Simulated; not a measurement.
Lowest of 12 computed structures of the (221) face of germanium against the chemical potentials of H and Cl, with its surface energy in J/m². Each slab's bottom is built like the top and closed by H; its share is half the symmetric H-closed slab's excess energy. Atoms count from the bulk crystal, ½ H2 and ½ Cl2 at 0 K; no zero-point or thermal terms; pairings within the small cells named, not the largest reconstructions. Small differences also carry the error of unlike k-meshes. Structures: A: no caps; B: Cl on every dangling bond; C: H on every dangling bond; D: Cl on a one-bond Ge at depth 1.0 Å, H on the other 7 dangling bonds.

Computed with PBE (plane waves to 420 eV, PAW).

```tsv
Δμ(H) (eV)	Δμ(Cl) = -2.6 eV	Δμ(Cl) = -2.2 eV	Δμ(Cl) = -1.9 eV	Δμ(Cl) = -1.6 eV	Δμ(Cl) = -1.3 eV
-1.6	A 1.03	?	?	?	B 0.27
-1.3	A 1.03	A 1.03	A 1.03	B 0.66	B 0.27
-1.0	A 1.03	A 1.03	?	B 0.66	B 0.27
-0.7	A 1.03	A 1.03	A 1.03	B 0.66	B 0.27
-0.4	?	C 0.82	D 0.82	B 0.66	B 0.27
```

### Question
Some entries are withheld; supply them.

### Answer

- -1.6, Δμ(Cl) = -2.2 eV: A 1.03
- -1.6, Δμ(Cl) = -1.9 eV: A 1.03
- -1.6, Δμ(Cl) = -1.6 eV: B 0.66
- -1.0, Δμ(Cl) = -1.9 eV: A 1.03
- -0.4, Δμ(Cl) = -2.6 eV: C 0.82
